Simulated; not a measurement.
Start of a relaxation of an H-capped Si nanowire along [110], 30 atoms a period besides the caps:

```yaml
crystal:
  lattice:
    - [25.00000, 0.00000, 0.00000]
    - [0.00000, 28.00000, 0.00000]
    - [0.00000, 0.00000, 3.86787]
  atoms:
    - { symbol: Si, position: [0.26793, 0.47558, 0.00000] }
    - { symbol: Si, position: [0.26793, 0.52442, 0.50000] }
    - { symbol: Si, position: [0.34528, 0.37790, 0.50000] }
    - { symbol: Si, position: [0.34528, 0.42674, 0.00000] }
    - { symbol: Si, position: [0.34528, 0.57326, 0.50000] }
    - { symbol: Si, position: [0.34528, 0.62210, 0.00000] }
    - { symbol: Si, position: [0.42264, 0.28022, 0.00000] }
    - { symbol: Si, position: [0.42264, 0.32906, 0.50000] }
    - { symbol: Si, position: [0.42264, 0.47558, 0.00000] }
    - { symbol: Si, position: [0.42264, 0.52442, 0.50000] }
    - { symbol: Si, position: [0.42264, 0.67094, 0.00000] }
    - { symbol: Si, position: [0.42264, 0.71978, 0.50000] }
    - { symbol: Si, position: [0.50000, 0.23138, 0.00000] }
    - { symbol: Si, position: [0.50000, 0.37790, 0.50000] }
    - { symbol: Si, position: [0.50000, 0.42674, 0.00000] }
    - { symbol: Si, position: [0.50000, 0.57326, 0.50000] }
    - { symbol: Si, position: [0.50000, 0.62210, 0.00000] }
    - { symbol: Si, position: [0.50000, 0.76862, 0.50000] }
    - { symbol: Si, position: [0.57736, 0.28022, 0.00000] }
    - { symbol: Si, position: [0.57736, 0.32906, 0.50000] }
    - { symbol: Si, position: [0.57736, 0.47558, 0.00000] }
    - { symbol: Si, position: [0.57736, 0.52442, 0.50000] }
    - { symbol: Si, position: [0.57736, 0.67094, 0.00000] }
    - { symbol: Si, position: [0.57736, 0.71978, 0.50000] }
    - { symbol: Si, position: [0.65472, 0.37790, 0.50000] }
    - { symbol: Si, position: [0.65472, 0.42674, 0.00000] }
    - { symbol: Si, position: [0.65472, 0.57326, 0.50000] }
    - { symbol: Si, position: [0.65472, 0.62210, 0.00000] }
    - { symbol: Si, position: [0.73207, 0.47558, 0.00000] }
    - { symbol: Si, position: [0.73207, 0.52442, 0.50000] }
    - { symbol: H, position: [0.22057, 0.44568, 0.00000] }
    - { symbol: H, position: [0.22057, 0.55432, 0.50000] }
    - { symbol: H, position: [0.29793, 0.34800, 0.50000] }
    - { symbol: H, position: [0.29793, 0.65200, 0.00000] }
    - { symbol: H, position: [0.37529, 0.25032, 0.00000] }
    - { symbol: H, position: [0.37529, 0.74968, 0.50000] }
    - { symbol: H, position: [0.50000, 0.20149, 0.69391] }
    - { symbol: H, position: [0.50000, 0.20149, 0.30609] }
    - { symbol: H, position: [0.50000, 0.79851, 0.19391] }
    - { symbol: H, position: [0.50000, 0.79851, 0.80609] }
    - { symbol: H, position: [0.62471, 0.25032, 0.00000] }
    - { symbol: H, position: [0.62471, 0.74968, 0.50000] }
    - { symbol: H, position: [0.70207, 0.34800, 0.50000] }
    - { symbol: H, position: [0.70207, 0.65200, 0.00000] }
    - { symbol: H, position: [0.77943, 0.44568, 0.00000] }
    - { symbol: H, position: [0.77943, 0.55432, 0.50000] }
```

Level of theory: PBE (plane waves to 420 eV, PAW). Mesh 1×1×8. No spin polarisation. Isolated but for its images some 11 Å away. An idealised model, cut from the bulk lattice. Fermi–Dirac width 0.02 eV. Atoms and the period are free.

Problem. What does it relax into, and how much energy is released?

Solution. The free energy falls by 0.464 eV a period.

```yaml
crystal:
  lattice:
    - [25.00000, 0.00000, 0.00000]
    - [0.00000, 28.00000, 0.00000]
    - [0.00000, 0.00000, 3.91485]
  atoms:
    - { symbol: Si, position: [0.26850, 0.47628, 0.00000] }
    - { symbol: Si, position: [0.26850, 0.52372, 0.50000] }
    - { symbol: Si, position: [0.34640, 0.37939, 0.50000] }
    - { symbol: Si, position: [0.34533, 0.42720, 0.00000] }
    - { symbol: Si, position: [0.34533, 0.57280, 0.50000] }
    - { symbol: Si, position: [0.34640, 0.62061, 0.00000] }
    - { symbol: Si, position: [0.42338, 0.28182, 0.00000] }
    - { symbol: Si, position: [0.42271, 0.32971, 0.50000] }
    - { symbol: Si, position: [0.42275, 0.47584, 0.00000] }
    - { symbol: Si, position: [0.42275, 0.52416, 0.50000] }
    - { symbol: Si, position: [0.42271, 0.67029, 0.00000] }
    - { symbol: Si, position: [0.42338, 0.71818, 0.50000] }
    - { symbol: Si, position: [0.50000, 0.23281, 0.00000] }
    - { symbol: Si, position: [0.50000, 0.37849, 0.50000] }
    - { symbol: Si, position: [0.50000, 0.42684, 0.00000] }
    - { symbol: Si, position: [0.50000, 0.57316, 0.50000] }
    - { symbol: Si, position: [0.50000, 0.62151, 0.00000] }
    - { symbol: Si, position: [0.50000, 0.76719, 0.50000] }
    - { symbol: Si, position: [0.57662, 0.28182, 0.00000] }
    - { symbol: Si, position: [0.57729, 0.32971, 0.50000] }
    - { symbol: Si, position: [0.57725, 0.47584, 0.00000] }
    - { symbol: Si, position: [0.57725, 0.52416, 0.50000] }
    - { symbol: Si, position: [0.57729, 0.67029, 0.00000] }
    - { symbol: Si, position: [0.57662, 0.71818, 0.50000] }
    - { symbol: Si, position: [0.65360, 0.37939, 0.50000] }
    - { symbol: Si, position: [0.65467, 0.42720, 0.00000] }
    - { symbol: Si, position: [0.65467, 0.57280, 0.50000] }
    - { symbol: Si, position: [0.65360, 0.62061, 0.00000] }
    - { symbol: Si, position: [0.73150, 0.47628, 0.00000] }
    - { symbol: Si, position: [0.73150, 0.52372, 0.50000] }
    - { symbol: H, position: [0.21988, 0.44464, 0.00000] }
    - { symbol: H, position: [0.21988, 0.55536, 0.50000] }
    - { symbol: H, position: [0.29723, 0.34841, 0.50000] }
    - { symbol: H, position: [0.29723, 0.65159, 0.00000] }
    - { symbol: H, position: [0.37397, 0.25119, 0.00000] }
    - { symbol: H, position: [0.37397, 0.74881, 0.50000] }
    - { symbol: H, position: [0.50000, 0.19977, 0.70459] }
    - { symbol: H, position: [0.50000, 0.19977, 0.29541] }
    - { symbol: H, position: [0.50000, 0.80023, 0.20459] }
    - { symbol: H, position: [0.50000, 0.80023, 0.79541] }
    - { symbol: H, position: [0.62603, 0.25119, 0.00000] }
    - { symbol: H, position: [0.62603, 0.74881, 0.50000] }
    - { symbol: H, position: [0.70277, 0.34841, 0.50000] }
    - { symbol: H, position: [0.70277, 0.65159, 0.00000] }
    - { symbol: H, position: [0.78012, 0.44464, 0.00000] }
    - { symbol: H, position: [0.78012, 0.55536, 0.50000] }
```
